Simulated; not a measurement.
## (MgO)11/(ZnO)7 rock salt (001) superlattice on ZnO (ZnO held in this type, which need not be the stable form)

A (001) superlattice of 11 layers of MgO and 7 of ZnO (both in the rock salt type), in-plane lattice that of ZnO; the cell holds Mg11O18Zn7 (ZnO held in this type, which need not be the stable form). Offsets are the edge of ZnO less that of MgO.

Methods: PBE (plane waves to 420 eV, PAW); HSE06 (plane waves to 420 eV, PAW). Geometries and values that name no level are of the first. Spin–orbit coupling is left out; PBE gaps are too small against experiment. Its k-point mesh 8×8×1, Fermi–Dirac width 0.01 eV. HSE06 ran on meshes of its own (7×7×5); its edges and gaps are taken over the mesh and over extra points off it, mostly where PBE has its edges.

The period is 38.26 Å and the in-plane lattice vector is 3.062 Å. The strain of bulk MgO held on this lattice, in plane and along the normal is +1.80 %, then -1.14 % and the PBE gap of the superlattice over the mesh and listed points off it comes out as 1.22 eV. The valence offset, ZnO less MgO (PBE) is +0.75 eV and the valence offset, ZnO less MgO (HSE06 edges on the PBE line-up) comes out as +0.68 eV.

```
CELL_PARAMETERS angstrom
      3.06177     0.00000     0.00000
      0.00000     3.06177     0.00000
      0.00000     0.00000    38.26464
ATOMIC_POSITIONS crystal
  Mg 0.00000 0.00000 0.99911
  O  0.50000 0.50000 0.99980
  Mg 0.50000 0.50000 0.05462
  O  0.00000 0.00000 0.05449
  Mg 0.00000 0.00000 0.10949
  O  0.50000 0.50000 0.10951
  Mg 0.50000 0.50000 0.16444
  O  0.00000 0.00000 0.16444
  Mg 0.00000 0.00000 0.21938
  O  0.50000 0.50000 0.21938
  Mg 0.50000 0.50000 0.27432
  O  0.00000 0.00000 0.27432
  Mg 0.00000 0.00000 0.32926
  O  0.50000 0.50000 0.32926
  Mg 0.50000 0.50000 0.38419
  O  0.00000 0.00000 0.38420
  Mg 0.00000 0.00000 0.43915
  O  0.50000 0.50000 0.43912
  Mg 0.50000 0.50000 0.49402
  O  0.00000 0.00000 0.49414
  Mg 0.00000 0.00000 0.54952
  O  0.50000 0.50000 0.54884
  Zn 0.50000 0.50000 0.60501
  O  0.00000 0.00000 0.60463
  Zn 0.00000 0.00000 0.66110
  O  0.50000 0.50000 0.66119
  Zn 0.50000 0.50000 0.71775
  O  0.00000 0.00000 0.71772
  Zn 0.00000 0.00000 0.77432
  O  0.50000 0.50000 0.77432
  Zn 0.50000 0.50000 0.83088
  O  0.00000 0.00000 0.83092
  Zn 0.00000 0.00000 0.88754
  O  0.50000 0.50000 0.88745
  Zn 0.50000 0.50000 0.94363
  O  0.00000 0.00000 0.94400
```
